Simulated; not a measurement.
Seebeck coefficient (μV/K, mean over directions) of n-type SrHfO3 (Pm-3m) against carrier density, PBEsol, rigid bands. Computed gap 3.72 eV; densities at which minority carriers matter at this gap, or further valleys turn the trend, are left out. Conductivity mass 0.50 mₑ (harmonic mean over directions), N_c = 3.8e19 cm⁻³ at 300 K.

```csv
electron density,300 K,500 K
1e16 cm⁻³,-922,-990
1e17 cm⁻³,-724,-791
1e18 cm⁻³,-526,-593
3e18 cm⁻³,-431,-498
1e19 cm⁻³,[?],-395
3e19 cm⁻³,-239,-303
1e20 cm⁻³,-148,-206
3e20 cm⁻³,[?],-128
1e21 cm⁻³,-40,[?]
```

Q: What belongs in the gaps?

A: 
- 1e19 cm⁻³, 300 K: -329
- 3e20 cm⁻³, 300 K: -83
- 1e21 cm⁻³, 500 K: -66

Rigid bands with a gap fixed in temperature, one relaxation time for all states, no polarons or phonon drag, and whether or not such doping can be reached. Spin-orbit coupling is left out.

Formula and space group known from diffraction (Crystallography Open Database), not checked to be the room-temperature form: SrHfO3 (Pm-3m).
